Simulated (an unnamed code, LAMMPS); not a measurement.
Σ25 (001) twist, annealed from start 2, in Al (fcc). Cell 14.29 × 14.29 × 32.53 Å, Al388, 388 atoms. Prepared with Mendelev's EAM (Al_mm.eam.fs) (LAMMPS): 40 ps at 600 K, cooling over 40 ps and minimisation with the cell free along the normal, at the potential's lattice parameter; then scaled to the PBE one. 

Basis: localised support functions (accuracy medium) on a full density matrix. k-points: zone centre alone; occupations: Fermi-Dirac, 0.10 eV; spin polarisation not allowed. No spin-orbit coupling.

Geometry partly relaxed: the largest remaining force component is 0.127 eV/Å.

Problem. What bonding does PBE, support functions at accuracy medium on the grid of 420 eV run with the unnamed code give?

Solution. 
* **coordination (neighbours within 3.346 Å)**: 0.5 % 8-fold, 3.1 % 9-fold, 6.7 % 10-fold, 18.8 % 11-fold, 70.6 % 12-fold, 0.3 % 13-fold
* **Al-Al bonds, mean ± spread**: 2.877 ± 0.087 Å
* **pressure**: -0.84 GPa
